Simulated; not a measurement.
A 54-atom cell of Ta on the W site in bcc W, charge 0, off equilibrium (a step of a relaxation). These are PBE, PAW (plane waves to 420 eV) values and carry that method's errors. 4×4×4 shifted k-points, no spin polarisation. The relaxation began from host sites. No random moves were made, so the site's symmetry is held.

```
54
Lattice="9.553 0.000 0.000 0.000 9.553 0.000 0.000 0.000 9.553" Properties=species:S:1:pos:R:3 pbc="T T T"
Ta     0.000     0.000     0.000
W      1.592     1.592     1.592
W      0.000     0.000     3.184
W      1.592     1.592     4.776
W      0.000     0.000     6.369
W      1.592     1.592     7.961
W      0.000     3.184     0.000
W      1.592     4.776     1.592
W      0.000     3.184     3.184
W      1.592     4.776     4.776
W      0.000     3.184     6.369
W      1.592     4.776     7.961
W      0.000     6.369     0.000
W      1.592     7.961     1.592
W      0.000     6.369     3.184
W      1.592     7.961     4.776
W      0.000     6.369     6.369
W      1.592     7.961     7.961
W      3.184     0.000     0.000
W      4.776     1.592     1.592
W      3.184     0.000     3.184
W      4.776     1.592     4.776
W      3.184     0.000     6.369
W      4.776     1.592     7.961
W      3.184     3.184     0.000
W      4.776     4.776     1.592
W      3.184     3.184     3.184
W      4.776     4.776     4.776
W      3.184     3.184     6.369
W      4.776     4.776     7.961
W      3.184     6.369     0.000
W      4.776     7.961     1.592
W      3.184     6.369     3.184
W      4.776     7.961     4.776
W      3.184     6.369     6.369
W      4.776     7.961     7.961
W      6.369     0.000     0.000
W      7.961     1.592     1.592
W      6.369     0.000     3.184
W      7.961     1.592     4.776
W      6.369     0.000     6.369
W      7.961     1.592     7.961
W      6.369     3.184     0.000
W      7.961     4.776     1.592
W      6.369     3.184     3.184
W      7.961     4.776     4.776
W      6.369     3.184     6.369
W      7.961     4.776     7.961
W      6.369     6.369     0.000
W      7.961     7.961     1.592
W      6.369     6.369     3.184
W      7.961     7.961     4.776
W      6.369     6.369     6.369
W      7.961     7.961     7.961
```

Question: Which atoms (counted from 1) feel the largest forces, and how much energy is released by the end of this relaxation?

Answer: 
| atom | Fx | Fy | Fz | size (eV/Å) |
|---|---|---|---|---|
| W2 | 0.20 | 0.20 | 0.20 | 0.35 |
| W6 | 0.20 | 0.20 | -0.20 | 0.35 |
| W14 | 0.20 | -0.20 | 0.20 | 0.35 |
| W18 | 0.20 | -0.20 | -0.20 | 0.35 |
| W50 | -0.20 | -0.20 | 0.20 | 0.35 |
| W54 | -0.20 | -0.20 | -0.20 | 0.35 |
| W42 | -0.20 | 0.20 | -0.20 | 0.35 |
| W38 | -0.20 | 0.20 | 0.20 | 0.35 |
Relaxation lowers the energy by 0.024 eV.
